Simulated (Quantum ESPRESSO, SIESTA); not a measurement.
## Code comparison for VN (Fm-3m, 2 atoms in the cell)

Self-consistent single point.

```
CELL_PARAMETERS angstrom
     -2.07000     0.00000     2.07000
      0.00000     2.07000     2.07000
     -2.07000     2.07000     0.00000
ATOMIC_POSITIONS crystal
  V  0.00000 0.00000 0.00000
  N  0.50000 0.50000 0.50000
```

Shared settings, as Quantum ESPRESSO writes them: occupations = smearing; smearing = gauss; degauss = 0.0073499 Ry; K_POINTS = automatic 18 18 18 0 0 0. Potentials and cutoffs stand in the table.

| code | model | pressure (GPa) | cutoff |
|---|---|---|---|
| Quantum ESPRESSO | PBE+U, GBRV 1.5 ultrasoft (PBE) pseudopotentials | -0.19 | 50 Ry |
| SIESTA | GGA PBE+U, numerical atomic orbitals TZP, PseudoDojo PBE standard norm-conserving potentials (rewritten from UPF to PSML) | 6.06 | grid 350 Ry |

Hubbard term: U V-3d 5 eV in both codes, on ortho-atomic projectors in Quantum ESPRESSO and on SIESTA's own localised projectors in SIESTA.

In both runs spin polarisation is off, so a magnetic state, if there is one, cannot be reached. The U value is a test value, and with U on an open shell several self-consistent states can exist.

The spread over the programs that give each value: pressure within 6.25 GPa.

SIESTA uses small atom-centred bases, whose incompleteness enters pressures, forces and empty levels differently from a plane-wave cutoff. The same U acts on different projectors in each program, which moves gaps, moments and pressures.

The starting cell has typed, rounded lattice constants, without a prior relaxation at this level.

Left out of this page: unnamed code (on a method kept out of this collection); GPAW, Elk and FLEUR (not drawn, or without a comparable value).
